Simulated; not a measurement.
Start from InSb in the zinc blende structure (space group F-43m, No. 216; a = 6.5559 Å).

The values are results of r2SCAN (plane waves to 500 eV, PAW, spin-orbit coupling left out), not measurements.

For the base:

| Quantity | Result |
|---|---|
| Band gap | zero |
| Lattice parameter a | 6.556 Å |

One thing is altered: full substitution Sb → Al, then cell and atoms are relaxed.

Tabulated Pauling electronegativity and covalent radius: Sb 2.05, 1.39 Å; Al 1.61, 1.21 Å.

**Question.** What happens to the band gap?

**Answer.** The band gap is still zero, but its nature changes: in InSb the filled and empty bands nearly touch at Γ (0.02 eV apart), while AlIn, with two valence electrons fewer per formula unit, is a metal with strongly overlapping bands.

**Question.** Estimate the effect on the lattice parameter a.

**Answer.** The lattice parameter a falls by 0.270 Å (6.556 Å → 6.286 Å).

Spin-orbit coupling, missing from the scalar runs, can matter with Sb. Stability against distortions was not tested. As relaxed here, AlIn is a hypothetical phase, not in the database extracts checked. The final runs are not spin-polarised. Gaps under 0.05 eV, about the width of the smearing, are given as zero. The zero or small gap of InSb can change with the level of theory.

The program is a quantum-chemistry and plane-wave code.
